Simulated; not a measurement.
GaN (P6_3mc), PBE, rigid bands: Condition of this run: functional PBE, cell relaxed with it. band gap 1.71 eV, N_c = 1.56e18 cm⁻³ and N_v = 1.06e20 cm⁻³ at 300 K, conductivity masses along x (a = (3.22, 0.00, 0.00) Å; b = (-1.61, 2.79, 0.00) Å; c = (0.00, 0.00, 5.24) Å) of 0.172 mₑ (electrons) and 1.49 mₑ (holes). Take k_BT = 0.02585 eV.

Problem. What thermal injection velocity √(2k_BT/πm) limits a ballistic channel along the direction named?

Solution. 1.30e7 cm/s for electrons and 4.41e6 cm/s for holes, a ratio of √(m_h/m_e) = 2.94, for dilute carriers.

Problem. Find the intrinsic carrier density and the intrinsic Fermi level.

Solution. n_i = √(N_c N_v) exp(−E_g/2k_BT) = 1.29e19 × exp(−33.07) = 5.6e4 cm⁻³. The level lies (k_BT/2) ln(N_v/N_c) = 55 meV from mid-gap (positive towards the conduction band). Each 0.1 eV added to the gap lowers n_i by a factor of 6.9.

Problem. What built-in voltage has an abrupt junction with N_A = 1e17 and N_D = 1e17 cm⁻³, all dopants ionised?

Solution. V_bi = E_g/e − (k_BT/e) ln(N_c N_v/(N_A N_D)) = 1.71 − 0.02585 × 9.71 = 1.46 V. It follows the computed gap one for one.

Rigid, parabolic bands with the computed gap; masses take one relaxation time for all states. Spin-orbit coupling is left out; where it splits the top of the valence band, N_v and the p-type Seebeck coefficient come out somewhat high without it.
